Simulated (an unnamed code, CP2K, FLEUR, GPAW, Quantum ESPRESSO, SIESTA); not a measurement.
# Code comparison for MgSbF₆ (R-3, 8 atoms in the cell)

Self-consistent single point.

```
MgSbF6
1.0
    2.76972     1.59910     4.72408
   -2.76972     1.59910     4.72408
    0.00000    -3.19820     4.72408
Mg Sb F
1 1 6
Cartesian
  0.00000   0.00000   7.08612
  0.00000   0.00000   0.00000
  1.62813   0.35693   5.92360
 -1.62813  -0.35693   8.24864
 -1.12318   1.23154   5.92360
  1.12318  -1.23154   8.24864
 -0.50496  -1.58847   5.92360
  0.50496   1.58847   8.24864
```

Shared settings, as the unnamed code writes them: kpoints.mp_grid.grid = 5 5 5; scf.occupations.method = gaussian; scf.occupations.width = 0.272 eV. Potentials and cutoffs stand in the table.

| code | model | pressure (GPa) | largest force (eV/Å) | cutoff |
|---|---|---|---|---|
| CP2K | LDA (Pade form), GPW, DZVP-MOLOPT-SR-GTH basis, GTH-PADE potentials (GTH_POTENTIALS) | -4.26 | 0.102 | grid 1000 Ry |
| SIESTA | LDA PW92, numerical atomic orbitals DZP, PseudoDojo LDA standard norm-conserving potentials (rewritten from UPF to PSML) | -9.08 | 0.260 | grid 300 Ry |
| unnamed code | LDA (PW92), PAW files made with PBE | -7.58 | 0.367 | 420 eV |
| GPAW | LDA (Perdew-Wang 92), GPAW PAW datasets LDA (gpaw-data 1.0.1) | – | 0.473 | 900 eV |
| Quantum ESPRESSO | LDA (PZ), GBRV 1.5 ultrasoft (LDA) pseudopotentials | -7.04 | 0.301 | 40 Ry |
| FLEUR | LDA (Perdew-Zunger), all-electron FLAPW (FLEUR), scalar-relativistic valence | – | 0.326 | Kmax 4.2 1/bohr |

A dash marks a value that a program does not give, or that is left out as unsure.

On the unnamed code's run: spin-orbit coupling is off. All runs are without spin polarisation, although the cell holds an odd number of electrons; a magnetic state, which may lie lower, was not tried.

The spread over the programs that give each value: pressure within 4.82 GPa; largest force within 0.371 eV/Å.

CP2K and SIESTA use small atom-centred bases, whose incompleteness enters pressures, forces and empty levels differently from a plane-wave cutoff. FLEUR treats all electrons, but the usual bases taken here (sphere radii, linearisation, local orbitals, empty states) were not tested for convergence, so the values are no reference for the others. The unnamed code's pressure is given at a fixed set of plane waves, as the other plane-wave codes print theirs; with its correction for the finite basis it is -7.07 GPa (the shift of 0.51 GPa shows how far the cutoff is from converged). The pressure of GPAW is left out: its cutoff lies under the one at which its stress was checked. The same LDA comes in different parametrisations, which differ slightly. In the pressure, CP2K (by 3.06) and SIESTA (by 1.77) lie more than 1 GPa from the median of the plane-wave programs.

The starting cell comes from a database of computed structures (which also holds hypothetical and non-ambient phases and stackings), without a prior relaxation at this level. Its lattice was rescaled by a random factor within 2.5 % of one.

Keys are those of the unnamed code.
